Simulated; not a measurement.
Consider this model of molten In$_{9}$Ga$_{9}$Zn$_{9}$O$_{36}$H$_{2}$. The frame is taken from the liquid, at a set temperature of 2300 K (mean kinetic temperature of the stretch 2213 K), run with the CHGNet potential and a short-range wall. O atoms were pushed apart under 1.9 Å during the dynamics, to hinder bonds among them. The volume is set by the preparation, not predicted. It is a model cell: composition and starting density were chosen by hand, and all elements were melted together. Formal charges leave 2 electrons over. The stretch lasted under a few ps.

```
CELL_PARAMETERS angstrom
      9.40522     0.00000     0.00000
      0.00000     9.40522     0.00000
      0.00000     0.00000     9.40522
ATOMIC_POSITIONS crystal
  In 0.17541 0.70040 0.81114
  In 0.64857 0.75318 0.53145
  In 0.72512 0.40033 0.46182
  In 0.15060 0.26754 0.61099
  In 0.58033 0.27982 0.88057
  In 0.02302 0.92808 0.08811
  In 0.81241 0.03786 0.78571
  In 0.77984 0.57205 0.15479
  In 0.06683 0.26335 0.25718
  Ga 0.55134 0.65126 0.87716
  Ga 0.03161 0.58356 0.49917
  Ga 0.39274 0.97359 0.24561
  Ga 0.12655 0.59192 0.19139
  Ga 0.96521 0.95420 0.48527
  Ga 0.13262 0.97251 0.73173
  Ga 0.39896 0.31261 0.27570
  Ga 0.46962 0.68194 0.30967
  Ga 0.93963 0.39813 0.89643
  Zn 0.86267 0.69854 0.83774
  Zn 0.23206 0.85724 0.43470
  Zn 0.37604 0.48998 0.03225
  Zn 0.74432 0.87257 0.18386
  Zn 0.78523 0.13138 0.30389
  Zn 0.16734 0.27640 0.96207
  Zn 0.36869 0.05274 0.91512
  Zn 0.46663 0.07190 0.59545
  Zn 0.37296 0.51619 0.59445
  O  0.91934 0.40061 0.08772
  O  0.19340 0.39922 0.12871
  O  0.79211 0.25500 0.79939
  O  0.98357 0.57173 0.28465
  O  0.61293 0.49814 0.98171
  O  0.83500 0.75482 0.03694
  O  0.97245 0.53840 0.75654
  O  0.45369 0.86728 0.40435
  O  0.63709 0.09276 0.53299
  O  0.82472 0.05304 0.11690
  O  0.17824 0.02481 0.24735
  O  0.57802 0.05909 0.83171
  O  0.79002 0.59808 0.48754
  O  0.07638 0.76513 0.56462
  O  0.65559 0.75611 0.29904
  O  0.46215 0.14020 0.21671
  O  0.37746 0.54456 0.79992
  O  0.82139 0.89497 0.58757
  O  0.67041 0.36611 0.26888
  O  0.97443 0.87741 0.86185
  O  0.65695 0.75754 0.76591
  O  0.00074 0.08589 0.61140
  O  0.50975 0.89032 0.03852
  O  0.27349 0.68016 0.31138
  O  0.90756 0.31728 0.36853
  O  0.13340 0.69785 0.03746
  O  0.30201 0.09231 0.68541
  O  0.31495 0.82868 0.74089
  O  0.44633 0.49643 0.21858
  O  0.17717 0.48587 0.60759
  O  0.18870 0.01781 0.96663
  O  0.04078 0.24856 0.81199
  O  0.50881 0.55516 0.47192
  O  0.95243 0.90596 0.30776
  O  0.26514 0.26909 0.38876
  O  0.37753 0.30754 0.96596
  H  0.57005 0.95956 0.99992
  H  0.70253 0.01447 0.50782
```

All values below come from PBE, scalar-relativistic without spin-orbit coupling (plane waves to 420 eV, PAW). Sampling: the zone centre alone; Fermi-Dirac width 0.1 eV; no spin polarisation.

Task: What static pressure (without the ions' kinetic part) does the frame have on this sampling and cutoff?

Result: 6.68 GPa

Task: Give the DFT forces beside those of the CHGNet potential, and the mean absolute difference of the components.

Result: 
| atom | Fx | Fy | Fz | Fx CHGNet | Fy CHGNet | Fz CHGNet |
|---|---|---|---|---|---|---|
| In1 | -1.33 | -3.72 | 1.54 | -1.15 | -3.44 | 1.77 |
| In2 | 0.57 | 0.18 | 1.54 | 0.47 | 0.20 | 1.01 |
| In3 | -0.62 | 0.19 | 1.88 | -1.06 | 0.45 | 2.12 |
| In4 | 0.35 | -0.45 | -0.38 | 0.44 | -0.59 | -0.23 |
| In5 | 0.95 | 0.39 | 0.39 | 0.85 | 0.42 | 0.09 |
| In6 | 0.88 | -0.72 | 0.33 | 0.75 | -0.59 | 0.39 |
| In7 | -0.86 | -0.69 | -0.27 | -0.70 | -0.69 | -0.32 |
| In8 | -0.35 | -2.16 | 0.86 | -0.36 | -2.03 | 0.84 |
| In9 | 2.54 | -0.93 | -1.48 | 2.24 | -1.11 | -1.24 |
| Ga10 | -1.64 | -0.18 | -0.53 | -1.53 | -0.35 | -0.67 |
| Ga11 | -2.10 | 0.43 | -0.67 | -2.21 | 0.24 | -0.67 |
| Ga12 | -1.27 | 0.21 | -1.60 | -1.31 | 0.27 | -1.56 |
| Ga13 | 5.97 | 0.21 | -2.70 | 5.50 | 0.21 | -2.34 |
| Ga14 | 0.47 | -2.51 | -1.85 | 0.42 | -2.33 | -1.80 |
| Ga15 | 1.64 | -0.19 | 2.18 | 2.17 | -0.66 | 2.19 |
| Ga16 | 3.21 | 1.45 | -2.28 | 3.29 | 1.39 | -2.05 |
| Ga17 | -0.76 | -2.83 | -0.43 | -0.46 | -2.30 | -0.50 |
| Ga18 | -1.90 | -0.58 | -1.50 | -1.73 | -0.95 | -1.21 |
| Zn19 | -0.65 | 0.12 | -0.46 | -0.67 | 0.15 | -0.29 |
| Zn20 | -0.47 | -1.33 | -0.20 | -0.41 | -1.10 | -0.15 |
| Zn21 | 0.14 | 1.26 | -0.32 | 0.07 | 1.11 | -0.35 |
| Zn22 | 0.64 | 2.33 | -1.52 | 0.97 | 2.30 | -1.78 |
| Zn23 | -0.51 | 1.74 | -1.22 | -0.19 | 1.84 | -0.96 |
| Zn24 | 1.77 | -1.13 | 0.20 | 1.33 | -0.94 | 0.21 |
| Zn25 | 2.15 | -0.75 | -0.42 | 2.30 | -0.86 | -0.38 |
| Zn26 | -0.99 | -0.97 | 0.82 | -1.39 | -0.90 | 0.97 |
| Zn27 | -0.65 | 0.28 | 0.80 | -0.36 | 0.13 | 1.03 |
| O28 | -0.36 | -0.06 | -1.42 | -0.42 | 0.01 | -1.79 |
| O29 | -0.11 | 0.00 | 0.54 | -0.11 | 0.30 | 0.53 |
| O30 | -1.50 | 1.89 | 0.45 | -1.37 | 1.72 | 0.82 |
| O31 | -4.15 | -0.15 | 5.48 | -3.85 | 0.23 | 5.28 |
| O32 | 0.80 | 0.43 | -0.23 | 0.56 | 0.43 | -0.59 |
| O33 | -0.63 | -1.12 | 0.82 | -0.80 | -1.26 | 0.91 |
| O34 | -0.60 | 1.33 | 1.45 | -0.54 | 1.44 | 1.34 |
| O35 | -1.40 | 1.27 | 1.14 | -1.62 | 1.11 | 0.96 |
| O36 | 2.37 | 1.57 | -1.90 | 2.84 | 1.50 | -2.19 |
| O37 | -0.30 | 0.37 | -0.38 | -0.41 | 0.27 | -0.16 |
| O38 | 1.46 | -0.62 | 0.79 | 1.41 | -0.83 | 0.77 |
| O39 | -0.61 | 0.62 | 0.00 | -0.78 | 0.81 | 0.06 |
| O40 | 3.10 | -0.53 | 1.20 | 3.33 | -0.10 | 1.32 |
| O41 | 0.93 | 1.47 | -0.35 | 0.86 | 1.07 | -0.65 |
| O42 | -0.60 | -2.54 | 0.05 | -0.76 | -2.60 | 0.20 |
| O43 | 1.77 | 1.54 | -0.51 | 1.68 | 1.05 | -0.59 |
| O44 | 0.85 | 1.16 | 1.45 | 1.03 | 1.18 | 1.42 |
| O45 | -3.01 | -0.09 | 1.17 | -2.58 | -0.03 | 1.11 |
| O46 | -1.13 | -1.12 | -2.00 | -1.06 | -1.12 | -2.41 |
| O47 | 0.53 | 1.75 | -2.25 | 0.74 | 1.71 | -2.47 |
| O48 | 0.77 | -0.08 | -0.69 | 0.48 | -0.43 | -0.23 |
| O49 | 2.04 | 1.40 | 1.17 | 1.70 | 1.36 | 1.17 |
| O50 | -2.67 | -2.51 | 2.31 | -2.70 | -2.35 | 2.67 |
| O51 | -1.77 | 0.95 | 0.18 | -1.84 | 1.01 | 0.37 |
| O52 | -0.32 | -1.93 | 2.84 | -0.15 | -2.18 | 2.33 |
| O53 | 0.41 | 1.18 | -1.93 | 0.34 | 1.19 | -1.93 |
| O54 | -2.01 | 1.76 | -0.10 | -2.53 | 1.80 | 0.16 |
| O55 | 0.08 | 2.34 | -1.09 | -0.40 | 2.74 | -1.18 |
| O56 | -0.15 | 0.56 | -0.59 | -0.10 | 0.01 | -0.19 |
| O57 | -0.76 | -0.07 | -1.21 | -0.67 | -0.01 | -1.51 |
| O58 | -1.31 | 1.02 | -1.31 | -1.19 | 0.94 | -1.46 |
| O59 | 1.92 | 0.17 | 0.38 | 2.07 | 0.40 | 0.32 |
| O60 | 1.60 | 1.11 | 0.43 | 1.49 | 1.12 | 0.40 |
| O61 | -1.21 | -0.58 | -0.49 | -1.02 | -0.69 | -0.30 |
| O62 | -3.27 | -0.40 | 3.64 | -3.38 | 0.00 | 3.48 |
| O63 | 0.51 | -3.05 | -1.48 | 0.65 | -3.13 | -1.49 |
| H64 | 1.66 | 1.63 | -1.01 | 1.83 | 1.90 | -1.30 |
| H65 | -0.13 | -0.33 | 0.78 | -0.01 | -0.45 | 0.71 |
(forces in eV/Å)
Mean absolute difference 0.176 eV/Å against an r.m.s. DFT component of 1.51 eV/Å.
